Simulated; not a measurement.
The parent structure is ZnSnP2 in the chalcopyrite structure (space group I-42d, No. 122).

```yaml
crystal:
  lattice:
    - [-2.81086, 2.81086, 5.64074]
    - [2.81086, -2.81086, 5.64074]
    - [2.81086, 2.81086, -5.64074]
  atoms:
    - { symbol: Zn, position: [0.75000, 0.25000, 0.50000] }
    - { symbol: Zn, position: [0.00000, 0.00000, 0.00000] }
    - { symbol: Sn, position: [0.25000, 0.75000, 0.50000] }
    - { symbol: Sn, position: [0.50000, 0.50000, 0.00000] }
    - { symbol: P, position: [0.10053, 0.12500, 0.47553] }
    - { symbol: P, position: [0.64947, 0.62500, 0.52447] }
    - { symbol: P, position: [0.37500, 0.89947, 0.02447] }
    - { symbol: P, position: [0.87500, 0.35053, 0.97553] }
```

Cartesian axes are those of the cell as printed.

Level of theory: DFT with PBEsol, PAW potentials and a 420 eV plane-wave cutoff, without spin-orbit coupling.

Perturbation: a pure shear with ε_xz = ε_zx = 0.0071; the atoms relax in the strained cell.

Problem. Predict the stress tensor and what it implies for the stiffness.

Solution. Stress of the strained cell less that of the base (GPa, compression positive):
```
   0.01    0.00   -0.76
   0.00    0.00    0.00
  -0.76    0.00    0.01
```

Then −Δσ/γ with γ = 2ε = 0.0142 gives relaxed-ion elastic constants: C55 ≈ 54 GPa.

No phonon test of stability was made.
